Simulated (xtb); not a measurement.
xtb 6.7.1, GFN2-xTB: Nb(NtBu)(OMe)(OSiH3)2 (C[O][Nb](=[N]C(C)(C)C)([O][SiH3])[O][SiH3]), 30 atoms. The geometry is a generated start, not checked to be a minimum at this level.

```json
{
 "method": "GFN2-xTB",
 "--acc": "1 (default)",
 "--etemp (K)": "300 (default)",
 "detailed input (--input)": "none: ANC optimiser, Lindh (1995) Hessian, microcycle=20, maxdispl=1.0, hlow=0.01 (default)",
 "basis_functions": "84",
 "valence_electrons": "74"
}
```

```xyz
30

Nb     0.9481     0.0019    -1.0351
N     -0.2450     0.0308     0.2699
C     -1.3059     0.0842     1.2076
C     -1.1187    -1.0617     2.2160
C     -1.2555     1.4452     1.9224
C     -2.6352    -0.0775     0.4496
H     -1.9244    -1.0720     2.9452
H     -1.0978    -2.0085     1.6797
H     -0.1666    -0.9344     2.7263
H     -2.0372     1.5162     2.6745
H     -0.2825     1.5619     2.3961
H     -1.3800     2.2409     1.1894
H     -3.4783    -0.0492     1.1344
H     -2.7324     0.7282    -0.2774
H     -2.6291    -1.0281    -0.0820
O      0.2623     0.6282    -2.5996
C     -0.6005     1.1494    -3.5467
H     -0.6066     0.5119    -4.4412
H     -1.6230     1.2034    -3.1394
H     -0.2769     2.1598    -3.8349
O      2.4001     1.0402    -0.2897
Si     3.3440     2.0311     0.5526
H      2.4862     2.8587     1.4196
H      4.0746     2.8735    -0.4095
H      4.2672     1.1950     1.3342
O      1.4497    -1.8700    -1.1173
Si     1.5259    -3.4569    -0.8788
H      2.1220    -3.6949     0.4451
H      2.3632    -4.0181    -1.9509
H      0.1523    -3.9893    -0.9604
```

Charge 0 and multiplicity 1 are set for this test and not shown to be the ground state.

The structure is relaxed from this start with --opt LEVEL for the levels crude, sloppy, loose, lax, normal, tight, vtight, extreme, once each. Up to the end of the extreme run atoms move by at most 1.1 Å along an axis.

Problem. What is the loosest level that ends within 1 meV of the extreme run, and how many cycles does it take?

Solution. vtight: 133 cycles against 152, ending 0.016 meV above.

```json
[
 {"level": "crude", "cycles": "2", "energy above the extreme run (meV)": "13", "gradient norm (eV/Å)": "0.041"},
 {"level": "sloppy", "cycles": "2", "energy above the extreme run (meV)": "13", "gradient norm (eV/Å)": "0.041"},
 {"level": "loose", "cycles": "2", "energy above the extreme run (meV)": "13", "gradient norm (eV/Å)": "0.041"},
 {"level": "lax", "cycles": "2", "energy above the extreme run (meV)": "13", "gradient norm (eV/Å)": "0.041"},
 {"level": "normal", "cycles": "16", "energy above the extreme run (meV)": "8.3", "gradient norm (eV/Å)": "0.023"},
 {"level": "tight", "cycles": "22", "energy above the extreme run (meV)": "7.9", "gradient norm (eV/Å)": "0.0057"},
 {"level": "vtight", "cycles": "133", "energy above the extreme run (meV)": "0.016", "gradient norm (eV/Å)": "0.0040"},
 {"level": "extreme", "cycles": "152", "energy above the extreme run (meV)": "—", "gradient norm (eV/Å)": "0.0013"}
]
```
